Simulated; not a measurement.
Take Si (space group Ia-3, No. 206; a = 6.659 Å) as the base. Axes: x, y, z lie along the cube axes.

(Cell as relaxed with PBE.)

Levels (PAW): PBE (420 eV, scalar-relativistic without spin-orbit coupling); PBEsol (420 eV, no SOC).

Each level relaxes its own structure.

```csv
base,PBE,PBEsol
volume per atom,18.45 Å³,17.98 Å³
lattice parameter a,6.659 Å,6.602 Å
band gap,zero,zero
```

It is then changed as follows: tensile biaxial strain of 0.99 % in the plane normal to [001], as in epitaxy on a mismatched substrate; the out-of-plane cell vector and the atoms relax.

| quantity | PBE | PBEsol |
|---|---|---|
| band gap | zero | zero |
| pressure (mean of the normal stresses, compression positive) | -1.2 GPa | -1.3 GPa |
| energy relative to the base (free energy F) | +2.1 meV/atom | +2.1 meV/atom |
| shortest interatomic distance | 2.343 Å | 2.342 Å |

The two agree on the band gap and energy relative to the base. Neither level is exact; PBEsol is the comparison here, not a measurement.

Stability against distortions was not tested. This is not the structure that Si has at room temperature and ambient pressure. A zero or small gap of Si can be the functional's error rather than a property of the material.
